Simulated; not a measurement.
Take TiO$_{2}$ (space group Pbcn, No. 60; a = 4.538 Å, b = 5.495 Å, c = 4.879 Å; a cell from a computed database, its experimental status unchecked) as the base.

All numbers come from plane-wave PAW DFT at the PBEsol level (unnamed code 420 eV), scalar-relativistic without spin-orbit coupling, earlier PAW set.

For the base:

| Quantity | Result |
|---|---|
| Pressure | 0.00 GPa |

Now apply this change: the cell is scaled by 1.0090 in all directions, atoms relaxed at fixed cell.

Question: What does the calculation give for the pressure after the change?

Answer: The pressure (mean of the normal stresses, compression positive) goes from zero to -5.70 GPa.

Question: What does the calculation give for the energy relative to the base after the change?

Answer: The energy rises by 5.0 meV/atom.

Question: How does this affect the largest internal atomic displacement?

Answer: The largest internal atomic displacement comes out as 0.015 Å.

The cells carry an imposed strain or load. No phonon test of stability was made. All final runs are without spin polarisation. This is not the structure that TiO2 has at room temperature and ambient pressure.
